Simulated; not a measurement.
```
CELL_PARAMETERS angstrom
      4.38207     0.00000     0.00000
     -2.19104     3.79499     0.00000
      0.00000     0.00000    25.04267
ATOMIC_POSITIONS crystal
  Cd 0.00000 0.00000 0.00001
  Se 0.00000 0.00000 0.10729
  Cd 0.66667 0.33333 0.14278
  Se 0.66667 0.33333 0.24999
  Cd 0.33333 0.66667 0.28559
  Se 0.33333 0.66667 0.39280
  Cd 0.00000 0.00000 0.42852
  Se 0.00000 0.00000 0.53580
  Cd 0.33333 0.66667 0.57142
  Se 0.33333 0.66667 0.67870
  Cd 0.00000 0.00000 0.71419
  Se 0.00000 0.00000 0.82139
  Cd 0.66667 0.33333 0.85711
  Se 0.66667 0.33333 0.96439
```

Method: PBE (plane waves to 420 eV, PAW). No spin–orbit coupling; PBE gaps are too small against experiment. Its k-point mesh 9×9×2, Fermi–Dirac width 0.01 eV.

Task: Which polytype is this, and how does it compare with the cubic form?

Result: CdSe 7H (hcchhch), stacking ACBABAC, hexagonality 57 %, space group P3m1 (a stacking that need not occur in nature); +0.6 meV/atom against 3C, layer spacing over a = 0.8164 (ideal 0.8165).
